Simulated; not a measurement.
Strongest site found for several adsorbates on 3C silicon carbide (110) (C + Si on top).

Host crystal: 3C silicon carbide, with a band gap (PBE, scalar-relativistic without spin-orbit coupling).

All values below come from PBE (plane waves to 420 eV, PAW).

Counted are starts at which the adsorbate stayed whole and on top. Thin slabs; no dispersion, zero-point or thermal terms; negative values mean binding.

```csv
"adsorbate, area an adsorbate",reference,bonded to,E_ads (eV),shortest bond to the host (Å)
"H, 54 Å²",½ H2(g),C,[?],1.10
"Pt, 54 Å²",an atom of fcc Pt,C + 3 Si,-0.02,2.09
"N, 54 Å²",½ N2(g),C + 2 Si,0.72,1.44
"Cl, 54 Å²",½ Cl2(g),Si,-1.83,2.07
"Ru, 54 Å²",an atom of hcp Ru,2 C + 3 Si,1.79,2.17
"F, 54 Å²",½ F2(g),Si,-4.15,1.61
"O, 54 Å²",½ O2(g),C,[?],[?]
"CH3, 54 Å²",CH4(g) − ½ H2(g),C,-0.31,1.54
"CO, 54 Å²",CO(g),Si,[?],[?]
```

### Question
Some entries are withheld; supply them.

### Answer

- H, 54 Å², E_ads (eV): -1.28
- O, 54 Å², E_ads (eV): -1.86
- O, 54 Å², shortest bond to the host (Å): 1.34
- CO, 54 Å², E_ads (eV): -0.79
- CO, 54 Å², shortest bond to the host (Å): 2.02
